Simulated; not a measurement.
# beta Ga2O3: the defect Sn_Ga

All values below come from PBE, PAW (plane waves to 420 eV). Cell: 120 sites, 1×3×2 repeats of a cell of 20 atoms; final energies on a 2×2×2 shifted mesh. Site at the start: the Ga(1) site. Charged cells carry a point-charge image correction with potential alignment at far atoms. Dielectric constants: PBE linear response of the host. Host gap at this level: 2.01 eV. These values are not converged in cell size to better than tenths of an eV. PBE underestimates the host's gap, which shifts levels and can delocalise carriers. Spin–orbit coupling is left out. Each state is the lowest found from its start.

Formation energies E_f are given with the Fermi level at the valence-band maximum. Chemical conditions: O-rich (Δμ(Ga) = -4.56 eV, Δμ(Sn) = -4.88 eV, bounded by SnO2 (Pnnm); only phases computed here count, gases as isolated molecules at 0 K). Reference phases: Ga: alpha gallium, Sn: beta tin.

Charges with a result: +1, 0, −1. Others weren't obtained, and one of them could lie lower, also by skipping a charge.

| charge | moment (μB) | point group | largest move off a lattice site (Å) | image correction with alignment (eV) | E_f, O-rich (eV) |
|---|---|---|---|---|---|
| +1 | not spin-polarised | Cs | 0.12 | 0.25 | 0.37 |
| 0* | quenched | Cs | 0.14 | – | – |
| −1† | not spin-polarised | – | 0.18 | -0.03 | – |

* At this level the carrier isn't localised at the defect: at charge 0 electrons occupy the conduction band. Such a state is shallow or no state of the defect, and this cell gives it no level.

† Not settled in this cell, so no level is given: charge −1: carriers not clearly localised, level within 0.1 eV of a band edge or past it.

Point groups are those of the whole cell at tolerances of 0.03 and 0.1 Å ("near" where only the looser one holds); none is given for unsettled states.

Starting moments that weren't kept: charge 0 began with 1 μB and ended with 0.0.

Not the lowest form: the same atoms on another site or from another start ended lower, by 0.92 eV at charge +1; by 0.69 eV at charge −1.

Flagged in the runs: a host whose relaxation on this sampling wasn't shown to rest, a strain field that reaches the edge of the cell.
